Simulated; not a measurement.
Start of a relaxation of a free triangular strip chain of Mo atoms:

```xyz
2
Lattice="13.0000 0.0000 0.0000 0.0000 11.0000 0.0000 0.0000 0.0000 2.3760" Properties=species:S:1:pos:R:3 pbc="T T T"
Mo     5.5100     5.5000     0.0000
Mo     7.4900     5.5000     1.1880
```
Starting moments (μB, in the order of the record's atoms Mo Mo): 2.0 2.0.

The numbers are results of PBE (plane waves to 420 eV, PAW), not measurements. Mesh 1×1×128. Collinear spin, started with parallel moments. It repeats along c; a and b span vacuum. A hypothetical model. Values not marked SOC lack spin–orbit coupling. No Hubbard term is applied. Fermi–Dirac width 0.02 eV. Atoms and the period are free within this two-atom cell and the symmetry of the start, so pairing of the atoms into dimers isn't tested.

Task: What does it relax into, and how much energy is released?

Result: The free energy falls by 0.451 eV a period.

```xyz
2
Lattice="13.0000 0.0000 0.0000 0.0000 11.0000 0.0000 0.0000 0.0000 2.4161" Properties=species:S:1:pos:R:3 pbc="T T T"
Mo     5.4003     5.5000     0.0000
Mo     7.5997     5.5000     1.2080
```
